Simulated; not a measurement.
Start of a relaxation of rock-salt ZrN (1 1 0) on diamond (1 1 0) (film strained to the substrate, started from cuts of the bulks and a machine-learned relaxation; slabs C72 and N12Zr12, which can lie off the formulas), prepared with a machine-learned potential:

```
CELL_PARAMETERS angstrom
      6.18611     0.00000     0.01761
      0.00000     4.37424     0.01162
     -0.09754    -0.17378    26.80657
ATOMIC_POSITIONS crystal
  C  0.92803 0.59216 0.09069
  C  0.26253 0.26309 0.09019
  C  0.59386 0.92840 0.09062
  C  0.01217 0.26069 0.09014
  C  0.34468 0.93096 0.09080
  C  0.67883 0.59523 0.09053
  C  0.25615 0.74778 0.04719
  C  0.59020 0.41868 0.04554
  C  0.91931 0.07787 0.04697
  C  0.35508 0.44583 0.04722
  C  0.68609 0.10564 0.04660
  C  0.01560 0.77217 0.04611
  C  0.59485 0.93056 0.18540
  C  0.92806 0.59674 0.18537
  C  0.26147 0.26413 0.18545
  C  0.67787 0.59667 0.18536
  C  0.01132 0.26315 0.18542
  C  0.34464 0.93057 0.18549
  C  0.92900 0.09654 0.13823
  C  0.26170 0.76400 0.13835
  C  0.59478 0.42968 0.13826
  C  0.01110 0.76131 0.13822
  C  0.34426 0.42911 0.13835
  C  0.67793 0.09556 0.13833
  C  0.26134 0.26557 0.27952
  C  0.59466 0.93214 0.27950
  C  0.92799 0.59873 0.27948
  C  0.34468 0.93230 0.27954
  C  0.67801 0.59887 0.27950
  C  0.01135 0.26548 0.27949
  C  0.59465 0.43117 0.23244
  C  0.92796 0.09766 0.23245
  C  0.26129 0.76463 0.23250
  C  0.67805 0.09798 0.23247
  C  0.01134 0.76451 0.23245
  C  0.34472 0.43150 0.23249
  C  0.92804 0.60050 0.37356
  C  0.26143 0.26744 0.37365
  C  0.59471 0.93389 0.37359
  C  0.01147 0.26737 0.37358
  C  0.34480 0.93426 0.37365
  C  0.67811 0.60071 0.37359
  C  0.26137 0.76650 0.32659
  C  0.59469 0.43306 0.32655
  C  0.92804 0.09969 0.32654
  C  0.34471 0.43323 0.32660
  C  0.67805 0.09979 0.32656
  C  0.01138 0.76643 0.32655
  C  0.59508 0.93576 0.46772
  C  0.92880 0.60298 0.46765
  C  0.26187 0.27055 0.46797
  C  0.67820 0.60176 0.46769
  C  0.01127 0.26818 0.46771
  C  0.34406 0.93524 0.46794
  C  0.92823 0.10145 0.42059
  C  0.26156 0.76875 0.42070
  C  0.59495 0.43504 0.42065
  C  0.01142 0.76792 0.42060
  C  0.34477 0.43510 0.42075
  C  0.67802 0.10120 0.42066
  C  0.25819 0.25946 0.56036
  C  0.58804 0.92473 0.55947
  C  0.91718 0.58647 0.55845
  C  0.35340 0.95350 0.55942
  C  0.68425 0.61175 0.56008
  C  0.01753 0.28485 0.55892
  C  0.59443 0.43582 0.51545
  C  0.92854 0.10112 0.51523
  C  0.26115 0.77081 0.51605
  C  0.67952 0.10268 0.51535
  C  0.01104 0.76921 0.51585
  C  0.34528 0.43909 0.51563
  N  0.52599 0.74112 0.65228
  N  0.02869 0.74624 0.65324
  N  0.28208 0.24355 0.70226
  N  0.77694 0.24308 0.70313
  N  0.02690 0.74179 0.77320
  N  0.52774 0.74229 0.77278
  N  0.77752 0.24009 0.83317
  N  0.27782 0.24173 0.83282
  N  0.52745 0.74015 0.90263
  N  0.02286 0.73995 0.90307
  N  0.27611 0.22898 0.95268
  N  0.77786 0.25354 0.95400
  Zr 0.28218 0.74342 0.70596
  Zr 0.77327 0.74307 0.70562
  Zr 0.52913 0.24954 0.62751
  Zr 0.02990 0.24087 0.64086
  Zr 0.77697 0.74031 0.83628
  Zr 0.27703 0.74138 0.83602
  Zr 0.02815 0.24203 0.76993
  Zr 0.52810 0.24240 0.76958
  Zr 0.27217 0.73146 0.96505
  Zr 0.76772 0.74925 0.97935
  Zr 0.53126 0.23988 0.90037
  Zr 0.02174 0.23998 0.90026
```

Computed with PBE (plane waves to 420 eV, PAW). Scalar-relativistic, without spin–orbit coupling; the runs are not spin-polarised. Its k-point mesh 4×6×1, Fermi–Dirac width 0.05 eV.

Held fixed: cell quantities a, b, gamma; free forces relaxed under 0.04 eV/Å.

Question: What does it relax into, and how much energy is released?

Answer: The energy falls by 1.448 eV, and the end has space group P1.

```
CELL_PARAMETERS angstrom
      6.18406    -0.00049     0.15998
     -0.00010     4.37421     0.01852
      0.51935    -0.13158    26.83272
ATOMIC_POSITIONS crystal
  C  0.97088 0.58825 0.09039
  C  0.30532 0.25435 0.08946
  C  0.63852 0.92269 0.09141
  C  0.05858 0.26379 0.08953
  C  0.39184 0.92942 0.09050
  C  0.72380 0.59499 0.09147
  C  0.31431 0.75190 0.04544
  C  0.64564 0.42289 0.04513
  C  0.96590 0.06766 0.05067
  C  0.41340 0.45052 0.05057
  C  0.73621 0.09572 0.04550
  C  0.06476 0.76516 0.04470
  C  0.62102 0.92588 0.18545
  C  0.95445 0.59233 0.18516
  C  0.28756 0.25922 0.18508
  C  0.70447 0.59284 0.18545
  C  0.03802 0.25944 0.18508
  C  0.37110 0.92636 0.18521
  C  0.96291 0.09057 0.13822
  C  0.29721 0.75989 0.13793
  C  0.63036 0.42582 0.13840
  C  0.04707 0.75854 0.13783
  C  0.38134 0.42795 0.13824
  C  0.71358 0.09244 0.13839
  C  0.26918 0.25978 0.27944
  C  0.60257 0.92640 0.27951
  C  0.93588 0.59291 0.27946
  C  0.35256 0.92652 0.27948
  C  0.68586 0.59305 0.27950
  C  0.01927 0.25964 0.27943
  C  0.61185 0.42625 0.23245
  C  0.94508 0.09253 0.23232
  C  0.27845 0.75971 0.23234
  C  0.69510 0.09282 0.23245
  C  0.02856 0.75938 0.23231
  C  0.36192 0.42657 0.23232
  C  0.91725 0.59305 0.37373
  C  0.25062 0.26025 0.37373
  C  0.58408 0.92681 0.37359
  C  0.00074 0.25992 0.37371
  C  0.33410 0.92711 0.37373
  C  0.66732 0.59338 0.37359
  C  0.25990 0.75997 0.32662
  C  0.59331 0.42658 0.32654
  C  0.92662 0.09310 0.32657
  C  0.34330 0.42672 0.32658
  C  0.67661 0.09323 0.32654
  C  0.00999 0.75984 0.32661
  C  0.56563 0.92718 0.46764
  C  0.89787 0.59174 0.46781
  C  0.23213 0.26113 0.46821
  C  0.64880 0.59382 0.46763
  C  0.98200 0.25973 0.46813
  C  0.31631 0.92907 0.46782
  C  0.90807 0.09328 0.42085
  C  0.24116 0.76016 0.42097
  C  0.57472 0.42681 0.42059
  C  0.99162 0.76041 0.42097
  C  0.32473 0.42728 0.42088
  C  0.65817 0.09374 0.42059
  C  0.21450 0.25446 0.56133
  C  0.54317 0.92409 0.56058
  C  0.86583 0.56916 0.55547
  C  0.31346 0.95208 0.55538
  C  0.63372 0.59685 0.56086
  C  0.96448 0.26766 0.56073
  C  0.55539 0.42461 0.51456
  C  0.88739 0.09026 0.51558
  C  0.22067 0.75586 0.51654
  C  0.64067 0.09695 0.51460
  C  0.97399 0.76532 0.51660
  C  0.30826 0.43129 0.51566
  N  0.54656 0.75884 0.65557
  N  0.04746 0.75922 0.65394
  N  0.29017 0.25998 0.70680
  N  0.78412 0.25938 0.70638
  N  0.02339 0.75992 0.77164
  N  0.52410 0.75991 0.77172
  N  0.76111 0.26027 0.83435
  N  0.26193 0.26029 0.83446
  N  0.50088 0.76069 0.89969
  N  0.99516 0.76022 0.89921
  N  0.23791 0.26084 0.95211
  N  0.73890 0.26169 0.95049
  Zr 0.29000 0.75933 0.70656
  Zr 0.78359 0.75992 0.70623
  Zr 0.54925 0.25924 0.63320
  Zr 0.05068 0.25950 0.64403
  Zr 0.76096 0.76031 0.83602
  Zr 0.26066 0.76024 0.83552
  Zr 0.02459 0.25997 0.77056
  Zr 0.52420 0.25985 0.77006
  Zr 0.23430 0.76063 0.96208
  Zr 0.73658 0.76108 0.97286
  Zr 0.50173 0.26024 0.89990
  Zr 0.99539 0.26085 0.89946
```
